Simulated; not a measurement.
Start of a relaxation of rock-salt TiN (1 1 0) on polar orthorhombic HfO2 (1 1 0), 1 Si on Ti sites at each interface (film strained to the substrate, started from cuts of the bulks and a machine-learned relaxation), prepared with a machine-learned potential:

```yaml
crystal:
  lattice:
    - [7.32944, 0.00000, 0.01406]
    - [0.00000, 5.10122, 0.03699]
    - [0.04457, 0.16659, 23.18695]
  atoms:
    - { symbol: Hf, position: [0.87167, 0.39880, 0.10451] }
    - { symbol: Hf, position: [0.59195, 0.80069, 0.18617] }
    - { symbol: Hf, position: [0.09983, 0.84530, 0.17922] }
    - { symbol: Hf, position: [0.32699, 0.35381, 0.10643] }
    - { symbol: O, position: [0.38850, 0.07863, 0.16977] }
    - { symbol: O, position: [0.86882, 0.52601, 0.02408] }
    - { symbol: O, position: [0.57612, 0.55099, 0.11564] }
    - { symbol: O, position: [0.35281, 0.21093, 0.02929] }
    - { symbol: O, position: [0.85911, 0.62166, 0.17697] }
    - { symbol: O, position: [0.77408, 0.11904, 0.17704] }
    - { symbol: O, position: [0.07229, 0.12949, 0.11609] }
    - { symbol: O, position: [0.12235, 0.61600, 0.10516] }
    - { symbol: Hf, position: [0.35481, 0.29984, 0.25897] }
    - { symbol: Hf, position: [0.05142, 0.81343, 0.34454] }
    - { symbol: Hf, position: [0.54229, 0.79624, 0.34038] }
    - { symbol: Hf, position: [0.84427, 0.32083, 0.25223] }
    - { symbol: O, position: [0.89407, 0.15400, 0.33074] }
    - { symbol: O, position: [0.32136, 0.59770, 0.19861] }
    - { symbol: O, position: [0.00930, 0.65511, 0.26860] }
    - { symbol: O, position: [0.10537, 0.15804, 0.23699] }
    - { symbol: O, position: [0.32188, 0.53770, 0.32997] }
    - { symbol: O, position: [0.29130, 0.03867, 0.33969] }
    - { symbol: O, position: [0.57429, 0.04651, 0.26944] }
    - { symbol: O, position: [0.60859, 0.55326, 0.26091] }
    - { symbol: Hf, position: [0.81798, 0.31260, 0.41769] }
    - { symbol: Hf, position: [0.55816, 0.81432, 0.49646] }
    - { symbol: Hf, position: [0.01538, 0.82009, 0.49144] }
    - { symbol: Hf, position: [0.31306, 0.28503, 0.41172] }
    - { symbol: O, position: [0.34725, 0.05733, 0.48247] }
    - { symbol: O, position: [0.79005, 0.65197, 0.36647] }
    - { symbol: O, position: [0.48294, 0.60459, 0.42788] }
    - { symbol: O, position: [0.58505, 0.11752, 0.39608] }
    - { symbol: O, position: [0.80442, 0.56794, 0.48691] }
    - { symbol: O, position: [0.78459, 0.05460, 0.49462] }
    - { symbol: O, position: [0.04885, 0.07452, 0.42352] }
    - { symbol: O, position: [0.10001, 0.57275, 0.42215] }
    - { symbol: O, position: [0.45879, 0.60283, 0.56441] }
    - { symbol: O, position: [0.13809, 0.85805, 0.56822] }
    - { symbol: N, position: [0.45611, 0.03299, 0.62750] }
    - { symbol: N, position: [0.80293, 0.72361, 0.62782] }
    - { symbol: N, position: [0.15556, 0.41597, 0.62874] }
    - { symbol: N, position: [0.14314, 0.88623, 0.68480] }
    - { symbol: N, position: [0.46859, 0.55798, 0.68423] }
    - { symbol: N, position: [0.80472, 0.22356, 0.68494] }
    - { symbol: N, position: [0.13893, 0.38288, 0.75493] }
    - { symbol: N, position: [0.47205, 0.05275, 0.75414] }
    - { symbol: N, position: [0.80703, 0.71654, 0.75372] }
    - { symbol: N, position: [0.80713, 0.21282, 0.81706] }
    - { symbol: N, position: [0.13929, 0.87881, 0.81792] }
    - { symbol: N, position: [0.47085, 0.54482, 0.81726] }
    - { symbol: N, position: [0.80509, 0.70370, 0.88606] }
    - { symbol: N, position: [0.13827, 0.37242, 0.89060] }
    - { symbol: N, position: [0.47071, 0.04020, 0.88654] }
    - { symbol: N, position: [0.49388, 0.58031, 0.94228] }
    - { symbol: N, position: [0.78027, 0.15122, 0.94165] }
    - { symbol: N, position: [0.13643, 0.86805, 0.94576] }
    - { symbol: Ti, position: [0.30666, 0.22211, 0.68713] }
    - { symbol: Ti, position: [0.63637, 0.89307, 0.68581] }
    - { symbol: Ti, position: [0.97344, 0.55475, 0.68670] }
    - { symbol: Si, position: [0.30247, 0.72651, 0.61646] }
    - { symbol: Ti, position: [0.63031, 0.40749, 0.62643] }
    - { symbol: Ti, position: [0.98266, 0.05933, 0.62896] }
    - { symbol: Ti, position: [0.97487, 0.54395, 0.81917] }
    - { symbol: Ti, position: [0.30446, 0.21294, 0.81932] }
    - { symbol: Ti, position: [0.63900, 0.87847, 0.81592] }
    - { symbol: Ti, position: [0.97244, 0.05096, 0.75389] }
    - { symbol: Ti, position: [0.30573, 0.71664, 0.75364] }
    - { symbol: Ti, position: [0.64012, 0.38474, 0.75330] }
    - { symbol: Si, position: [0.63711, 0.86753, 0.93200] }
    - { symbol: Ti, position: [0.96284, 0.54879, 0.95088] }
    - { symbol: Ti, position: [0.30765, 0.19258, 0.95106] }
    - { symbol: Ti, position: [0.63819, 0.37183, 0.88409] }
    - { symbol: Ti, position: [0.97482, 0.04231, 0.88570] }
    - { symbol: Ti, position: [0.30156, 0.70397, 0.88597] }
```

The numbers are results of PBE (plane waves to 420 eV, PAW), not measurements. No spin–orbit coupling; the runs are not spin-polarised. Its k-point mesh 4×5×1, Fermi–Dirac width 0.05 eV.

Held fixed: cell quantities a, b, gamma; free forces relaxed under 0.04 eV/Å.

**Question.** What does it relax into, and how much energy is released?

**Answer.** The energy falls by 0.690 eV, and the end has space group P1.

```yaml
crystal:
  lattice:
    - [7.32939, 0.00047, -0.03079]
    - [0.00004, 5.10086, 0.07081]
    - [-0.09713, 0.32093, 23.09806]
  atoms:
    - { symbol: Hf, position: [0.88856, 0.41211, 0.10519] }
    - { symbol: Hf, position: [0.60616, 0.80838, 0.18708] }
    - { symbol: Hf, position: [0.11682, 0.85959, 0.17891] }
    - { symbol: Hf, position: [0.34199, 0.35990, 0.10235] }
    - { symbol: O, position: [0.40771, 0.08923, 0.16648] }
    - { symbol: O, position: [0.87540, 0.51550, 0.02295] }
    - { symbol: O, position: [0.58923, 0.56149, 0.11555] }
    - { symbol: O, position: [0.35534, 0.20311, 0.02692] }
    - { symbol: O, position: [0.87583, 0.63578, 0.17746] }
    - { symbol: O, position: [0.79426, 0.12981, 0.17804] }
    - { symbol: O, position: [0.08524, 0.13616, 0.11344] }
    - { symbol: O, position: [0.13851, 0.62566, 0.10534] }
    - { symbol: Hf, position: [0.37440, 0.31374, 0.26195] }
    - { symbol: Hf, position: [0.07758, 0.81309, 0.34709] }
    - { symbol: Hf, position: [0.56549, 0.80631, 0.34350] }
    - { symbol: Hf, position: [0.86565, 0.32825, 0.25354] }
    - { symbol: O, position: [0.92184, 0.15920, 0.33280] }
    - { symbol: O, position: [0.34020, 0.62001, 0.20245] }
    - { symbol: O, position: [0.02736, 0.66315, 0.27068] }
    - { symbol: O, position: [0.12803, 0.16911, 0.23688] }
    - { symbol: O, position: [0.34271, 0.55216, 0.33221] }
    - { symbol: O, position: [0.31090, 0.05113, 0.34228] }
    - { symbol: O, position: [0.58988, 0.05165, 0.26957] }
    - { symbol: O, position: [0.63160, 0.55968, 0.26354] }
    - { symbol: Hf, position: [0.84692, 0.30754, 0.42038] }
    - { symbol: Hf, position: [0.57567, 0.80738, 0.50528] }
    - { symbol: Hf, position: [0.02116, 0.79840, 0.49341] }
    - { symbol: Hf, position: [0.34175, 0.29075, 0.41614] }
    - { symbol: O, position: [0.39944, 0.09366, 0.48867] }
    - { symbol: O, position: [0.81283, 0.65999, 0.37047] }
    - { symbol: O, position: [0.49288, 0.63244, 0.43182] }
    - { symbol: O, position: [0.60980, 0.14492, 0.39340] }
    - { symbol: O, position: [0.81132, 0.54717, 0.49177] }
    - { symbol: O, position: [0.80724, 0.04742, 0.49936] }
    - { symbol: O, position: [0.07769, 0.06529, 0.42883] }
    - { symbol: O, position: [0.11491, 0.55901, 0.42507] }
    - { symbol: O, position: [0.43506, 0.59103, 0.56505] }
    - { symbol: O, position: [0.13345, 0.87678, 0.56870] }
    - { symbol: N, position: [0.43285, 0.02747, 0.62713] }
    - { symbol: N, position: [0.78041, 0.72943, 0.62002] }
    - { symbol: N, position: [0.13315, 0.42309, 0.62743] }
    - { symbol: N, position: [0.11835, 0.88404, 0.68408] }
    - { symbol: N, position: [0.44585, 0.55752, 0.68274] }
    - { symbol: N, position: [0.78369, 0.22124, 0.68365] }
    - { symbol: N, position: [0.11859, 0.37749, 0.75237] }
    - { symbol: N, position: [0.45117, 0.04756, 0.75186] }
    - { symbol: N, position: [0.78611, 0.71132, 0.75166] }
    - { symbol: N, position: [0.78639, 0.20537, 0.81659] }
    - { symbol: N, position: [0.12068, 0.87133, 0.81739] }
    - { symbol: N, position: [0.45443, 0.53620, 0.81592] }
    - { symbol: N, position: [0.78951, 0.69556, 0.88463] }
    - { symbol: N, position: [0.12351, 0.36300, 0.88745] }
    - { symbol: N, position: [0.45528, 0.02936, 0.88444] }
    - { symbol: N, position: [0.48694, 0.57712, 0.94197] }
    - { symbol: N, position: [0.75957, 0.13107, 0.94205] }
    - { symbol: N, position: [0.12523, 0.85708, 0.94503] }
    - { symbol: Ti, position: [0.28324, 0.21698, 0.68496] }
    - { symbol: Ti, position: [0.61725, 0.89622, 0.68272] }
    - { symbol: Ti, position: [0.95082, 0.54693, 0.68359] }
    - { symbol: Si, position: [0.28667, 0.72115, 0.61661] }
    - { symbol: Ti, position: [0.61291, 0.41179, 0.62460] }
    - { symbol: Ti, position: [0.95165, 0.04359, 0.62475] }
    - { symbol: Ti, position: [0.96132, 0.52934, 0.81950] }
    - { symbol: Ti, position: [0.28201, 0.21048, 0.81923] }
    - { symbol: Ti, position: [0.62041, 0.87127, 0.81216] }
    - { symbol: Ti, position: [0.94719, 0.05388, 0.74976] }
    - { symbol: Ti, position: [0.28426, 0.71123, 0.75135] }
    - { symbol: Ti, position: [0.62393, 0.37369, 0.74977] }
    - { symbol: Si, position: [0.62354, 0.85534, 0.93065] }
    - { symbol: Ti, position: [0.96502, 0.55017, 0.94947] }
    - { symbol: Ti, position: [0.28574, 0.16897, 0.94984] }
    - { symbol: Ti, position: [0.62422, 0.36113, 0.88445] }
    - { symbol: Ti, position: [0.95671, 0.04015, 0.88442] }
    - { symbol: Ti, position: [0.29039, 0.68610, 0.88509] }
```
